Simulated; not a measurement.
Output of an unnamed-code run (abridged):

```
WARN basis.ecutwfc = 420 eV, the default
WARN dft: RAYON_NUM_THREADS=1 ignored (pool sized by the plan → 1); use --threads N
Pseudopotentials: kind: paw
Pseudopotential: Zn, paw, valence charge 12
Pseudopotential: Cu, paw, valence charge 19
Pseudopotential: Sn, paw, valence charge 14
Pseudopotential: S, paw, valence charge 6
Crystal: 8 atoms, lattice volume = 146.989 Å³
Basis set: ecut = 420 eV, 2897 PW (Γ), exchange–correlation on 90×90×90 points (8 copies of the dense FFT grid, shifted against one another)
Bands: 53, of which v1, the nominal top of the filled ones, is band 44 counted from 1 (43 counted from 0)
Symmetry: 4 space group operations
Space group: I-4 (ITA 82), of the structure as read, at distance tolerance 5.3e-5 Å
k-points: 21 of 125 (time reversal used)
Initial density: superposition of atomic densities (chi_scale 0.1, normalization cell, long waves kept (reshape's long-wave potential 0.01 eV rms))
Initial wavefunctions: pseudopotential atomic-orbital guess
Eigensolver: davidson
Functional: x = pbe(κ = 0.804, μ = 0.2195149727645171), c = pbe(β = 0.06672455060314922)
SCF iter   1: F=—  HF=-26205.669858 eV  |F-HF|=—  |Δ(HF+E_count)|=         —  Δρ=4.66e-2  dr2=2.43e0  ethr=3.10e-3  ⟨swp⟩=8.0  Hψ=4916  notcnv=0  defer=7
all-band conjugate gradients solve this SCF's bands
preconditioner: auto → Resta (q_TF=auto, 2.505 Å⁻¹)
SCF iter   2: F=—  HF=-26205.309430 eV  |F-HF|=—  |Δ(HF+E_count)|=   3.60e-1  Δρ=2.00e-2  dr2=6.17e-1  ethr=2.76e-3  ⟨swp⟩=2.0  Hψ=1956  notcnv=0  defer=60
SCF iter   3: F=—  HF=-26205.251620 eV  |F-HF|=—  |Δ(HF+E_count)|=   5.78e-2  Δρ=1.81e-2  dr2=2.90e-1  ethr=7.01e-4  ⟨swp⟩=3.0  Hψ=2055  notcnv=0  defer=70
SCF iter   4: F=—  HF=-26205.182161 eV  |F-HF|=—  |Δ(HF+E_count)|=   6.95e-2  Δρ=3.39e-3  dr2=1.24e-2  ethr=3.29e-4  ⟨swp⟩=2.0  Hψ=1724  notcnv=0  defer=70
SCF iter   5: F=—  HF=-26205.187864 eV  |F-HF|=—  |Δ(HF+E_count)|=   5.70e-3  Δρ=9.36e-4  dr2=1.70e-3  ethr=1.40e-5  ⟨swp⟩=2.1  Hψ=1788  notcnv=0  defer=63
SCF iter   6: F=—  HF=-26205.189267 eV  |F-HF|=—  |Δ(HF+E_count)|=   1.40e-3  Δρ=8.58e-4  dr2=6.98e-4  ethr=1.93e-6  ⟨swp⟩=2.1  Hψ=1913  notcnv=0  defer=63
SCF iter   7: F=—  HF=-26205.189047 eV  |F-HF|=—  |Δ(HF+E_count)|=   2.20e-4  Δρ=2.28e-4  dr2=5.87e-5  ethr=7.93e-7  ⟨swp⟩=2.0  Hψ=1616  notcnv=0  defer=63
SCF iter   8: F=—  HF=-26205.189162 eV  |F-HF|=—  |Δ(HF+E_count)|=   1.16e-4  Δρ=6.38e-5  dr2=6.70e-6  ethr=6.67e-8  ⟨swp⟩=2.0  Hψ=1702  notcnv=0  defer=63
SCF iter   9: F=—  HF=-26205.189169 eV  |F-HF|=—  |Δ(HF+E_count)|=   7.17e-6  Δρ=1.56e-5  dr2=2.36e-7  ethr=7.61e-9  ⟨swp⟩=2.0  Hψ=1807  notcnv=0  defer=63
SCF iter  10: F=-26205.189170 eV  HF=-26205.189170 eV  |F-HF|=4.32e-9  |Δ(HF+E_count)|=   1.75e-7  Δρ=4.12e-6  dr2=2.36e-8  ethr=1.14e-10  ⟨swp⟩=13.3  Hψ=5746  notcnv=0
SCF 1 converged in 10 iterations: F = -26205.189170 eV  dr2 = 2.36e-8
SCF converged after 10 iterations
Free energy (F): -26205.189170 eV
Harris-Foulkes:  -26205.189170 eV  (|F-HF|=4.32e-9)
Internal energy: -26205.189042 eV  (E = F + TS)
E sigma→0 (E₀):  -26205.189106 eV
Entropy (-TS):   -0.000128 eV (-0.016 meV/atom)
Fermi energy:    9.549181 eV
--- Per-component energies (eV) ---
  E_band       = -1022.375633
  E_kinetic    = 1271.960819
  E_local      = -15910.282937  (includes V_loc(G=0)·N_el)
  E_nonlocal   = 2892.165804
  E_hartree    = 6821.637648
  E_xc         = -700.610164
  E_vxc        = -644.099160  (∫ρ·V_xc dr)
  E_paw        = -12337.944734  (= ΣΔE_a)
  E_vpaw       = -2275.395204  (= ΣTr[D̂ρ^β])
  E_aug_tail   = 0.002069  (compensation charges beyond the density's cutoff)
  E_ewald      = -8242.117548
  E_smearing   = -0.000128  (= −TS)
  E_closure    = -0.000000  (closes the sum)
  Σ components = -26205.189170   (vs F -26205.189170, Δ=0.00e0)
--- Forces (eV/Å), atoms counted from 1 ---
  atom   1  Zn     0.00000000     0.00000000     0.00000000
  atom   2  Cu     0.00000000     0.00000000     0.00000000
  atom   3  Cu     0.00000000     0.00000000     0.00000000
  atom   4  Sn     0.00000000     0.00000000     0.00000000
  atom   5  S     -0.20042847    -0.27474509     0.20897554
  atom   6  S     -0.27474509     0.20042847    -0.20897554
  atom   7  S      0.20042847     0.27474509     0.20897554
  atom   8  S      0.27474509    -0.20042847    -0.20897554
  max |Σ_I F_I| component: 1.11e-16 eV/Å
--- Stress (GPa, compression-positive) ---
        9.713985       0.000000      -0.000000
       -0.000000       9.713985      -0.000000
       -0.000000      -0.000000       9.691509
  P = ⅓ Tr σ = 9.7065 GPa (97.065 kbar)
  The stress holds the Pulay correction. Without it, at fixed plane waves, as pw.x and ABINIT print it: P = 9.6431 GPa
--- Band table (eV; the first three rows and the last of 21) ---
  k-point 0: bands = ["-102.7395", "-102.7237", "-60.1892", "-60.1284", "-60.1284", "-60.1071", "-60.1071", "-60.0995", "-13.1562", "-13.1513", "-13.1513", "-13.0477", "-13.0416", "-5.8711", "-4.0970", "-4.0762", "-4.0762", "0.8220", "1.8441", [...]
  k-point 1: bands = ["-102.7395", "-102.7236", "-60.1892", "-60.1284", "-60.1284", "-60.1071", "-60.1071", "-60.0995", "-13.1568", "-13.1517", "-13.1515", "-13.0470", "-13.0413", "-5.6317", "-4.2894", "-4.2051", "-4.0987", "0.9277", "1.8595", [...]
  k-point 2: bands = ["-102.7395", "-102.7237", "-60.1892", "-60.1284", "-60.1284", "-60.1071", "-60.1071", "-60.0995", "-13.1579", "-13.1524", "-13.1517", "-13.0460", "-13.0409", "-5.0934", "-4.5444", "-4.3978", "-4.2792", "0.8149", "1.8211", [...]
  k-point 20: bands = ["-102.7395", "-102.7236", "-60.1892", "-60.1284", "-60.1284", "-60.1071", "-60.1071", "-60.0995", "-13.1567", "-13.1513", "-13.1510", "-13.0475", "-13.0414", "-5.2196", "-4.8353", "-4.2939", "-4.0892", "0.8284", "1.7803", [...]
```

The structure:

```
CELL_PARAMETERS angstrom
     -2.63860     2.63860     5.27809
      2.63860    -2.63860     5.27809
      2.63860     2.63860    -5.27809
ATOMIC_POSITIONS crystal
  Zn 0.75000 0.25000 0.50000
  Cu 0.00000 0.00000 0.00000
  Cu 0.25000 0.75000 0.50000
  Sn 0.50000 0.50000 0.00000
  S  0.36432 0.37124 0.47758
  S  0.62876 0.10634 0.99308
  S  0.89366 0.88674 0.52242
  S  0.11326 0.63568 0.00692
```

Task: Write an input that gives this output.

Result: Other spellings and defaults could give the same log, and not every line can be read from it. The input that was run (DFT, PBE, plane waves, PAW files):

Unnamed-code input:
```yaml
# ZnCu2SnS4
crystal:
  lattice:
    - [-2.638598, 2.638598, 5.278094]
    - [2.638598, -2.638598, 5.278094]
    - [2.638598, 2.638598, -5.278094]
  atoms:
    - { symbol: Zn, position_ang: [0.000000, 2.638598, 2.639047] }
    - { symbol: Cu, position_ang: [0.000000, 0.000000, 0.000000] }
    - { symbol: Cu, position_ang: [2.638598, 0.000000, 2.639047] }
    - { symbol: Sn, position_ang: [0.000000, 0.000000, 5.278094] }
    - { symbol: S, position_ang: [1.278401, 1.241883, 1.361643] }
    - { symbol: S, position_ang: [1.241883, 3.998795, -1.361643] }
    - { symbol: S, position_ang: [1.360197, 1.396715, 6.639737] }
    - { symbol: S, position_ang: [1.396715, -1.360197, 3.916451] }
kpoints:
  mp_grid: { grid: [5, 5, 5] }
hamiltonian:
  xc: pbe
  pseudopotentials: { paw: { folder: ./paw }, kind: paw }
scf:
  occupations: { method: fermi_dirac, width: 0.05 eV }
output:
  forces: true
  eigenvalues: true
  stress: true
```

The starting cell comes from a database of computed structures (which also holds hypothetical and non-ambient phases and stackings), without a prior relaxation at this level. Its lattice was rescaled by a random factor within 2.5 % of one. With a pressure of about 10 GPa the cell is away from its equilibrium volume at this level. The unnamed code's pressure includes its estimate of the finite-basis (Pulay) stress.

The unnamed code is a program for electronic structure.
